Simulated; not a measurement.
Start of a relaxation of Zn(O,S) alloy cell Zn8O5S3 (wurtzite start), prepared with a machine-learned potential:

```xyz
32
Lattice="7.0018 0.0000 0.0000 -3.5009 6.0699 -0.0042 0.0000 -0.0079 11.3633" Properties=species:S:1:pos:R:3 pbc="T T T"
Zn     0.0000     1.8356    -0.2895
Zn     0.0000     1.9927     5.4915
Zn    -1.7695     5.2488    -0.0669
Zn    -1.7623     5.0943     5.6440
Zn     3.5009     1.8425     0.0697
Zn     3.5009     1.9850     5.7727
Zn     1.7695     5.2488    -0.0669
Zn     1.7623     5.0943     5.6440
Zn     1.9307     1.1408     3.0842
Zn     1.9450     0.8963     8.5394
Zn     0.0000     4.0128     3.1791
Zn     0.0000     4.2535     8.1626
Zn     5.0711     1.1408     3.0842
Zn     5.0567     0.8963     8.5394
Zn     3.5009     3.7992     3.1504
Zn     3.5009     4.0629     8.1355
S      0.0000     1.9821     2.1139
S      0.0000     1.9390     7.8062
S     -1.7918     5.0737     2.2731
O     -1.7666     5.1058     7.6537
O      3.5009     2.0051     2.2063
O      3.5009     1.9849     7.7709
S      1.7918     5.0737     2.2731
O      1.7666     5.1058     7.6537
O      1.7993     1.0261     5.0784
O      1.8315     1.0284    10.5784
O      0.0000     4.0686     5.1770
S      0.0000     4.0456    10.4903
O      5.2025     1.0261     5.0784
O      5.1703     1.0284    10.5784
O      3.5009     3.9982     5.1770
S      3.5009     3.9642    10.4909
```

These are PBE (plane waves to 420 eV, PAW) values and carry that method's errors. No spin–orbit coupling. Its k-point mesh 4×4×2, Fermi–Dirac width 0.01 eV.

Held fixed: nothing of the cell; free forces relaxed under 0.03 eV/Å.

Task: What does it relax into, and how much energy is released?

Result: The energy falls by 0.130 eV, and the end has space group Cm, which the start had and the run cannot lower.

```xyz
32
Lattice="7.0165 0.0000 0.0000 -3.5083 6.0470 -0.0070 0.0000 -0.0132 11.2953" Properties=species:S:1:pos:R:3 pbc="T T T"
Zn     0.0000     1.8778    -0.2647
Zn     0.0000     1.9736     5.4534
Zn    -1.7734     5.2218    -0.0490
Zn    -1.7636     5.0788     5.5986
Zn     3.5083     1.8789     0.1196
Zn     3.5083     1.9607     5.7479
Zn     1.7734     5.2218    -0.0490
Zn     1.7636     5.0788     5.5986
Zn     1.9082     1.1087     3.0361
Zn     1.9313     0.8956     8.4972
Zn     0.0000     4.0093     3.1164
Zn     0.0000     4.2012     8.0940
Zn     5.1083     1.1087     3.0361
Zn     5.0852     0.8956     8.4972
Zn     3.5083     3.8039     3.1087
Zn     3.5083     4.0362     8.1082
S      0.0000     1.9790     2.1090
S      0.0000     1.9143     7.7420
S     -1.7901     5.0356     2.2473
O     -1.7569     5.0704     7.6072
O      3.5083     1.9890     2.2238
O      3.5083     1.9403     7.7501
S      1.7901     5.0356     2.2473
O      1.7569     5.0704     7.6072
O      1.8109     1.0320     5.0244
O      1.8135     1.0151    10.5560
O      0.0000     4.0368     5.0998
S      0.0000     4.0873    10.4002
O      5.2056     1.0320     5.0244
O      5.2030     1.0151    10.5560
O      3.5083     3.9730     5.1339
S      3.5083     3.9763    10.4299
```
